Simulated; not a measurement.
The reference is HfC in the rock salt structure (space group Fm-3m, No. 225; a = 4.6514 Å; relaxed with 0.1 eV smearing). Axes: x, y, z lie along the cube axes.

Level of theory: PBE/PAW, spin-orbit coupling left out.

Perturbation: tensor shear ε_yz = −1.37 % (engineering shear γ = -0.0274); the atoms relax in the strained cell.

### Question
Predict the stress tensor and what it implies for the stiffness.

### Answer
Stress of the strained cell less that of the base (GPa, compression positive):
```
    0.0     0.0     0.0
    0.0     0.1     4.7
    0.0     4.7     0.1
```

Then −Δσ/γ with γ = 2ε = -0.0274 gives secant stiffness values (nonlinear terms included at this strain): C44 ≈ 171 GPa.

As a check, the harmonic strain energy ½ V₀ σ:ε is 5.0 meV/atom; the computed energy rise is 5.0 meV/atom.

Stability against distortions was not tested. All final runs are without spin polarisation.
